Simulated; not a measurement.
Starting structure for Al on the 1x1 (110) surface of 3C silicon carbide (cut with top plane C + Si), one in a 2x2 cell, started at the site 'hollow Si'.

Host crystal: 3C silicon carbide, with a band gap (PBE, scalar-relativistic without spin-orbit coupling).

```xyz
49
Lattice="6.1943 0.0000 0.0000 0.0000 8.7600 0.0000 0.0000 0.0000 27.0000" Properties=species:S:1:pos:R:3 pbc="T T T"
C      0.0000     3.2273     9.6400
C      0.0000     7.6073     9.6400
C      3.0971     3.2273     9.6400
C      3.0971     7.6073     9.6400
Si     1.5486     2.3762     9.8826
Si     1.5486     6.7562     9.8826
Si     4.6457     2.3762     9.8826
Si     4.6457     6.7562     9.8826
C      1.5486     1.0384    11.1621
C      1.5486     5.4184    11.1621
C      4.6457     1.0384    11.1621
C      4.6457     5.4184    11.1621
Si     0.0000    -0.0299    11.1216
Si     0.0000     4.3501    11.1216
Si     3.0971    -0.0299    11.1216
Si     3.0971     4.3501    11.1216
C      0.0000     3.2647    12.7216
C      0.0000     7.6447    12.7216
C      3.0971     3.2647    12.7216
C      3.0971     7.6447    12.7216
Si     1.5486     2.1693    12.7410
Si     1.5486     6.5493    12.7410
Si     4.6457     2.1693    12.7410
Si     4.6457     6.5493    12.7410
C      1.5486     1.0745    14.2783
C      1.5486     5.4545    14.2783
C      4.6457     1.0745    14.2783
C      4.6457     5.4545    14.2783
Si     0.0000    -0.0209    14.2591
Si     0.0000     4.3591    14.2591
Si     3.0971    -0.0209    14.2591
Si     3.0971     4.3591    14.2591
C      0.0000     3.2281    15.8378
C      0.0000     7.6081    15.8378
C      3.0971     3.2281    15.8378
C      3.0971     7.6081    15.8378
Si     1.5486     2.1597    15.8784
Si     1.5486     6.5397    15.8784
Si     4.6457     2.1597    15.8784
Si     4.6457     6.5397    15.8784
C      1.5486     1.0368    17.3600
C      1.5486     5.4168    17.3600
C      4.6457     1.0368    17.3600
C      4.6457     5.4168    17.3600
Si     0.0000     0.1858    17.1174
Si     0.0000     4.5658    17.1174
Si     3.0971     0.1858    17.1174
Si     3.0971     4.5658    17.1174
Al     0.0000     1.0368    19.3400
```

These are PBE (plane waves to 420 eV, PAW) values and carry that method's errors.

Set-up: 49 atoms, 7.7 Å thick at the start under the adsorbate (thin: gaps and levels are the slab's own); mesh 3x3x1; 0.01 eV smearing; dipole correction on; 24 atoms held, the rest relaxed; held to the start's symmetry, so lower structures may exist; spin-polarised, no spin-orbit, no U, no dispersion correction. Held atoms (counted from 1): 1, 2, 3, 4, 5, 6, 7, 8, 9, 10, 11, 12, 13, 14, 15, 16, 17, 18, 19, 20, 21, 22, 23, 24.

Task: Which atoms move most when this structure relaxes, how far, and what energy is gained?

Result: the energy falls by 1.75 eV. The run ends with a moment of 0.0 μB a cell, a value that depends on the mesh. At the end it is bonded to 2 C + 2 Si. In PBE it is, or lies within 0.03 eV of, the lowest of the starts that converged. Moves over a fifth of the largest (Å, atoms counted from 1):

| atom | Δx | Δy | Δz |
|---|---|---|---|
| Al49 | 0.00 | 1.22 | -1.01 |

Path of the relaxation:

```tsv
step	E − E_final (eV)
1	1.751
3	1.246
5	1.026
7	0.650
8	0.366
10	0.015
12	0.000
14	0.000
```
